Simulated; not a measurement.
Consider this model of amorphous Zn32O20N8.

```yaml
crystal:
  lattice:
    - [9.69254, -0.01957, 0.31593]
    - [-0.01957, 9.23319, -0.16651]
    - [0.31593, -0.16651, 8.77923]
  atoms:
    - { symbol: Zn, position: [0.10040, 0.06961, 0.46059] }
    - { symbol: Zn, position: [0.30284, 0.42911, 0.80449] }
    - { symbol: Zn, position: [0.02041, 0.77445, 0.20532] }
    - { symbol: Zn, position: [0.95639, 0.53324, 0.96460] }
    - { symbol: Zn, position: [0.30249, 0.53034, 0.14381] }
    - { symbol: Zn, position: [0.40101, 0.02823, 0.37452] }
    - { symbol: Zn, position: [0.87769, 0.28053, 0.60522] }
    - { symbol: Zn, position: [0.03479, 0.23767, 0.90944] }
    - { symbol: Zn, position: [0.50942, 0.04719, 0.01687] }
    - { symbol: Zn, position: [0.50172, 0.89331, 0.63752] }
    - { symbol: Zn, position: [0.23463, 0.20721, 0.11814] }
    - { symbol: Zn, position: [0.48503, 0.70925, 0.92343] }
    - { symbol: Zn, position: [0.69601, 0.14023, 0.81036] }
    - { symbol: Zn, position: [0.55858, 0.30707, 0.53388] }
    - { symbol: Zn, position: [0.48276, 0.60647, 0.51143] }
    - { symbol: Zn, position: [0.27798, 0.75819, 0.37068] }
    - { symbol: Zn, position: [0.99343, 0.37894, 0.27754] }
    - { symbol: Zn, position: [0.75544, 0.76025, 0.04091] }
    - { symbol: Zn, position: [0.61747, 0.84533, 0.29733] }
    - { symbol: Zn, position: [0.18364, 0.72926, 0.75907] }
    - { symbol: Zn, position: [0.54478, 0.30973, 0.22011] }
    - { symbol: Zn, position: [0.88361, 0.05552, 0.21022] }
    - { symbol: Zn, position: [0.97842, 0.94368, 0.83723] }
    - { symbol: Zn, position: [0.28626, 0.07907, 0.74341] }
    - { symbol: Zn, position: [0.97914, 0.77855, 0.51531] }
    - { symbol: Zn, position: [0.62110, 0.41937, 0.90155] }
    - { symbol: Zn, position: [0.26040, 0.31787, 0.46569] }
    - { symbol: Zn, position: [0.75301, 0.66545, 0.70680] }
    - { symbol: Zn, position: [0.24727, 0.87356, 0.04049] }
    - { symbol: Zn, position: [0.79663, 0.98177, 0.51775] }
    - { symbol: Zn, position: [0.05285, 0.50143, 0.58346] }
    - { symbol: Zn, position: [0.76824, 0.58350, 0.33644] }
    - { symbol: O, position: [0.33154, 0.35444, 0.24455] }
    - { symbol: O, position: [0.60225, 0.47366, 0.36207] }
    - { symbol: O, position: [0.86551, 0.59429, 0.52793] }
    - { symbol: O, position: [0.57157, 0.84404, 0.06272] }
    - { symbol: O, position: [0.84485, 0.86280, 0.69260] }
    - { symbol: O, position: [0.23518, 0.24926, 0.89404] }
    - { symbol: O, position: [0.76535, 0.57915, 0.91372] }
    - { symbol: O, position: [0.43333, 0.51007, 0.95513] }
    - { symbol: O, position: [0.10513, 0.53109, 0.80803] }
    - { symbol: O, position: [0.15846, 0.68436, 0.54360] }
    - { symbol: O, position: [0.38897, 0.43193, 0.59565] }
    - { symbol: O, position: [0.01783, 0.21146, 0.13107] }
    - { symbol: O, position: [0.55401, 0.69860, 0.70962] }
    - { symbol: O, position: [0.61923, 0.23724, 0.01725] }
    - { symbol: O, position: [0.69142, 0.32687, 0.69011] }
    - { symbol: O, position: [0.51418, 0.04482, 0.78630] }
    - { symbol: O, position: [0.90119, 0.14867, 0.78985] }
    - { symbol: O, position: [0.91173, 0.88421, 0.05102] }
    - { symbol: O, position: [0.34143, 0.03484, 0.15293] }
    - { symbol: O, position: [0.93150, 0.55548, 0.18601] }
    - { symbol: N, position: [0.04013, 0.31302, 0.47246] }
    - { symbol: N, position: [0.69885, 0.06496, 0.35303] }
    - { symbol: N, position: [0.97545, 0.93676, 0.37148] }
    - { symbol: N, position: [0.58147, 0.14992, 0.36703] }
    - { symbol: N, position: [0.45563, 0.81444, 0.43923] }
    - { symbol: N, position: [0.21498, 0.71258, 0.17211] }
    - { symbol: N, position: [0.27550, 0.11738, 0.53036] }
    - { symbol: N, position: [0.18388, 0.91946, 0.84633] }
```

These are PBE, scalar-relativistic without spin-orbit coupling (plane waves to 420 eV, PAW) values and carry that method's errors. Neutral PBE cell, for pressure and gap (the geometry was relaxed at the zone centre alone): sampling: a 2×2×2 Γ-centred mesh; Fermi-Dirac width 0.02 eV; no spin polarisation.

The cell was made by melting and quenching with the CHGNet potential and then relaxed with DFT. O and N atoms were pushed apart under 1.9 Å during the dynamics, to hinder bonds among them. The hot cell started wider than the set density and was brought back towards it in steps. It is the lowest in DFT energy of 8 quenches. It is a model cell: composition and starting density were chosen by hand, and all elements were melted together. No dispersion term was used. A short ab initio anneal came between quench and relaxation. Its density started from a set value of 5.34 and ended at 5.34 g/cm³. The quench (nominally 400 K/ps over its main leg) was far faster than any real one, so the model tends to hold more defects than a real film. Values belong to this one cell and scatter from quench to quench. The volume was held where the preparation left it and the shape relaxed.

Question: Give the pressure and the spacing of the highest filled and lowest empty levels.

Answer: 
```yaml
Pressure on a 2×2×2 Γ-centred mesh: 1.81 GPa
Largest force and stress component on that mesh (the relaxation ran on the zone centre alone): 0.55 eV/Å and 2.0 GPa
Gap on a 2×2×2 Γ-centred mesh (PBE): none (the bands overlap by 0.13 eV)
```

Question: At PBE and the zone centre, how localised are the states just below and above the Fermi level (participation number: the atoms over which a state spreads)?

Answer: The highest filled state is spread over 7.8 atoms' worth, largest on N56, with weights by element (charge in smoothed Voronoi cells) N 0.55, Zn 0.34, O 0.12. The lowest empty state is spread over 17.3 atoms' worth, largest on N54, with weights by element (charge in smoothed Voronoi cells) Zn 0.47, N 0.28, O 0.25.

N54 and N56 are bonded to each other, despite the push during the dynamics. Each of the two states has its largest weight on an atom of this N-N pair, so they belong to a cell with that defect and not to a network of separate nitride ions.

At the zone centre alone these two states lie 0.98 eV apart, and the levels are filled or empty. On the 2×2×2 mesh the bands overlap, and levels at the Fermi energy are partly filled. A closed spacing in one fast-quenched cell at PBE doesn't show the material to be a metal.

Neighbours within Zn-Zn 2.68 Å, Zn-O 2.42 Å, Zn-N 2.48 Å, O-O 1.58 Å, O-N 1.64 Å, N-N 1.70 Å count as bonded. Two cations that share two anions don't count as bonded, nor two that share one unless they lie closer than Zn-Zn 2.61 Å.
